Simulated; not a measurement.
Ga on the Si site (Ga_Si) in alpha quartz: one set of geometries, relaxed with PBE, evaluated (PAW, plane waves to 420 eV, 500 eV under r2SCAN) with PBE, r2SCAN.

Cell and caveats: 243-site cell; Γ-point k-points; start: the Si site; charged states image-corrected; finite-size errors of tenths of an eV; flagged in the runs: a host whose relaxation on this sampling wasn't shown to rest, a strain field that reaches the edge of the cell, zone-centre sampling.

| quantity | PBE | r2SCAN |
|---|---|---|
| host gap (eV) | 5.68 | 6.32 |
| ε(0/−1) above the VBM (eV) | 0.71 | 0.78 |
| neutral formation energy against alpha gallium, silicon (eV) | 5.69 | 6.09 |
| largest moment on one atom at charge 0 (μB) | 0.13 | 0.15 |

PBE narrows the gap by 0.64 eV against r2SCAN, the highest level run, and puts the level shown 0.070 eV lower above the valence-band maximum (from the rounded values). In both functionals the neutral defect's hole is spread over many atoms, as the small largest moment shows. Semilocal functionals tend to spread such holes too far, where the real acceptor traps its hole on one oxygen beside the impurity, so the level and the neutral formation energy here belong to the spread-out state.

The program is a quantum-chemistry and plane-wave code.
